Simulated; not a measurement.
The (111)A surface of zinc-blende AlAs, Al-terminated, 2x2 with 3 F on 4 top atoms (bottom of the slab: 3 H on 4 bottom sites)

All values below come from PBE (plane waves to 420 eV, PAW).

Slab: 38 atoms, 14.1 Å thick at the start with caps and adatoms; k 3x3x1, smearing 0.025 eV, dipole-corrected; 8 atoms held, the rest relaxed; start symmetry kept, larger cells not searched; no spin, no spin-orbit, no U. It is one candidate, not shown to be the stable structure of the face.

- gap of the slab on its k-mesh = 1.48 eV
- highest filled level below the top vacuum level = 7.48 eV
- energy released by relaxation = 1.36 eV
- cost = very roughly 9 core-minutes
